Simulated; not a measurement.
TiS2: x(Sn) = 0.5, 12 atoms, P2_1/m

Take TiS2 in the CdI2 type structure (space group P-3m1, No. 164; a = 3.410 Å, c = 5.741 Å; layered, stacked along the Cartesian z axis) as the base.

The other end (x = 1) is SnS$_{2}$ in the CdI2 type structure (space group P-3m1, No. 164; layered, stacked along the Cartesian z axis): 23.08 Å³/atom, gap 1.76 eV.

It is then changed as follows: Sn replaces 50.0 % of the Ti, ordered in a cell of 12 atoms (starting symmetry P2_1/m) and fully relaxed.

The values are results of r2SCAN+rVV10 (PAW; 500 eV plane waves; scalar-relativistic without spin-orbit coupling), not measurements. Settings: 4×9×4 k-points, 0.05 eV Fermi–Dirac smearing, for the changed cell.

| quantity | base | changed | shift |
|---|---|---|---|
| volume per atom | 19.27 Å³ | 21.46 Å³ | +2.19 Å³ |
| density | 3.22 g/cm³ | 3.80 g/cm³ | +0.586 g/cm³ |
| shortest interatomic distance | 2.419 Å | 2.336 Å | -0.0836 Å |
| band gap | 0.13 eV | 0.89 eV | +0.76 eV |
| gap character (in this cell's own zone, which can be folded) | – | indirect, Γ → k = (-1/2, 0.444, -1/2) in the run's primitive reciprocal basis | – |
| mixing energy (to 0.01 eV only: unlike meshes or grids) | – | +0.04 eV/atom | – |
| deviation of the volume from the linear (Vegard-type) interpolation | – | +1.3 % | – |
| bowing parameter b of this ordering, from Eg = [1−x] Eg[0] + x Eg[1] − b x [1−x] | – | 0.2 eV | – |
| mean first-shell distances | – | Ti–S 2.448 Å (end compound 2.419 Å), Sn–S 2.556 Å (end compound 2.571 Å) | – |

Cost of the whole job for the changed cell (relaxation, final SCF and bands): around 19 core-minutes (rough).

These are small ordered cells, not random alloys; other orderings at the same x differ. Whether these cells are dynamically stable was not tested. The final runs are not spin-polarised. A zero or small gap of TiS2 can be the functional's error rather than a property of the material. k-point labels follow each cell's own Brillouin zone.
